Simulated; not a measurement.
Start of a relaxation of (AlP)7/(CuBr)11 zinc blende (110) superlattice on GaAs (the substrate's cell is 0.1 % off cubic on its mesh, so the two in-plane strains differ):

```xyz
36
Lattice="4.0642 0.0000 0.0000 0.0000 5.7418 0.0000 0.0000 0.0000 35.5021" Properties=species:S:1:pos:R:3 pbc="T T T"
Al     0.0000     0.0000     0.0000
P      2.0321     1.4354     0.0000
Al     2.0321     2.8709     1.8879
P      0.0000     4.3063     1.8879
Al     0.0000     0.0000     3.7758
P      2.0321     1.4354     3.7758
Al     2.0321     2.8709     5.6637
P      0.0000     4.3063     5.6637
Al     0.0000     0.0000     7.5516
P      2.0321     1.4354     7.5516
Al     2.0321     2.8709     9.4395
P      0.0000     4.3063     9.4395
Al     0.0000     0.0000    11.3274
P      2.0321     1.4354    11.3274
Cu     2.0321     2.8709    13.2844
Br     0.0000     4.3063    13.2844
Cu     0.0000     0.0000    15.3104
Br     2.0321     1.4354    15.3104
Cu     2.0321     2.8709    17.3365
Br     0.0000     4.3063    17.3365
Cu     0.0000     0.0000    19.3626
Br     2.0321     1.4354    19.3626
Cu     2.0321     2.8709    21.3887
Br     0.0000     4.3063    21.3887
Cu     0.0000     0.0000    23.4147
Br     2.0321     1.4354    23.4147
Cu     2.0321     2.8709    25.4408
Br     0.0000     4.3063    25.4408
Cu     0.0000     0.0000    27.4669
Br     2.0321     1.4354    27.4669
Cu     2.0321     2.8709    29.4930
Br     0.0000     4.3063    29.4930
Cu     0.0000     0.0000    31.5190
Br     2.0321     1.4354    31.5190
Cu     2.0321     2.8709    33.5451
Br     0.0000     4.3063    33.5451
```

Level of theory: PBE (plane waves to 420 eV, PAW). No spin–orbit coupling. Its k-point mesh 6×4×1, Fermi–Dirac width 0.01 eV.

Held fixed: cell quantities a, b, angles; free forces relaxed under 0.02 eV/Å.

Question: What does it relax into, and how much energy is released?

Answer: The energy falls by 0.882 eV, and the end has space group Pmm2, which the start had and the run cannot lower.

```xyz
36
Lattice="4.0642 0.0000 0.0000 0.0000 5.7418 0.0000 0.0000 0.0000 35.5868" Properties=species:S:1:pos:R:3 pbc="T T T"
Al     0.0000    -0.0231     0.1081
P      2.0321     1.2482    -0.0301
Al     2.0321     2.7035     1.8575
P      0.0000     4.0902     1.8578
Al     0.0000    -0.1580     3.7716
P      2.0321     1.2367     3.7742
Al     2.0321     2.7057     5.6772
P      0.0000     4.1033     5.6772
Al     0.0000    -0.1580     7.5828
P      2.0321     1.2367     7.5802
Al     2.0321     2.7035     9.4969
P      0.0000     4.0902     9.4966
Al     0.0000    -0.0231    11.2463
P      2.0321     1.2482    11.3845
Cu     2.0321     2.5670    13.1401
Br     0.0000     4.3393    13.3952
Cu     0.0000     0.1530    15.3437
Br     2.0321     1.5699    15.4460
Cu     2.0321     3.0447    17.4468
Br     0.0000     4.4635    17.4065
Cu     0.0000     0.1588    19.4261
Br     2.0321     1.5864    19.4473
Cu     2.0321     3.0388    21.4600
Br     0.0000     4.4603    21.4506
Cu     0.0000     0.1607    23.4706
Br     2.0321     1.5861    23.4706
Cu     2.0321     3.0388    25.4812
Br     0.0000     4.4603    25.4906
Cu     0.0000     0.1588    27.5151
Br     2.0321     1.5864    27.4939
Cu     2.0321     3.0447    29.4944
Br     0.0000     4.4635    29.5347
Cu     0.0000     0.1530    31.5975
Br     2.0321     1.5699    31.4951
Cu     2.0321     2.5670    33.8011
Br     0.0000     4.3393    33.5459
```
